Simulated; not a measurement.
Consider PbF₂ in the fluorite structure (space group Fm-3m, No. 225).

```xyz
3
Lattice="0.0000 3.0004 3.0004 3.0004 0.0000 3.0004 3.0004 3.0004 0.0000" Properties=species:S:1:pos:R:3 pbc="T T T"
Pb     0.0000     0.0000     0.0000
F      1.5002     1.5002     1.5002
F      4.5006     4.5006     4.5006
```

Cartesian axes are those of the cell as printed.

Computed with PBE, without spin-orbit coupling.

It is then changed as follows: uniaxial strain ε_zz = −1.00 %, all other strain components held at zero, atoms relaxed at fixed cell.

Question: Predict the stress tensor and what it implies for the stiffness.

Answer: Stress of the strained cell less that of the base (GPa, compression positive):
```
   0.50    0.00    0.00
   0.00    0.50    0.00
   0.00    0.00    1.04
```

Then −Δσ_ii/ε with ε = -0.0100 gives relaxed-ion elastic constants: C33 ≈ 104 GPa, C13 ≈ 50 GPa and C23 ≈ 50 GPa.

Whether these cells are dynamically stable was not tested.
